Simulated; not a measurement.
Adsorption energy and surface dipole of H on the 1x1 (01-12) surface of corundum (cut with top plane 2 O), one in a 1x1 cell, started at the site 'top O', worked from the runs' numbers; total energies count from the potentials' own zero.

Host crystal: corundum, with a band gap (PBE, scalar-relativistic without spin-orbit coupling).

All values below come from PBE (plane waves to 420 eV, PAW).

Model: 31-atom slab, 9.1 Å thick at the start under the adsorbate (thin: gaps and levels are the slab's own), 4x4x1 mesh, Fermi-Dirac 0.01 eV, dipole correction, 14 atoms held, the rest relaxed; no symmetry held; spin-polarised, ending with about 1.0 μB a cell; orders that need a larger cell were not tried, no spin-orbit, no U, no dispersion correction. At the end it is bonded to O. In PBE it is, or lies within 0.03 eV of, the lowest of the starts that converged.

```
quantity                                                            value
----------------------------------------------------------  -------------
slab with the adsorbate                                     -16718.117 eV
clean slab, same cell and mesh                              -16703.774 eV
reference, ½ H2(g)                                             -15.872 eV
area of the cell                                                 24.92 Å²
change of the step from the bottom to the top vacuum level       0.801 eV
```

Task: What is the adsorption energy against this reference?

Result: E(slab + adsorbate) − E(slab) − E(reference) = 1.53 eV, so in this state the adsorbate is less stable than in the reference, at a coverage of 4.01 a nm².

Task: What dipole does adsorption add to the slab along the outward normal (Helmholtz relation, ε₀ = 0.005526 e/(V·Å))?

Result: p = −ε₀·A·ΔV = -0.110 e·Å = -0.53 D; its negative end points to the vacuum, which raises the vacuum level.
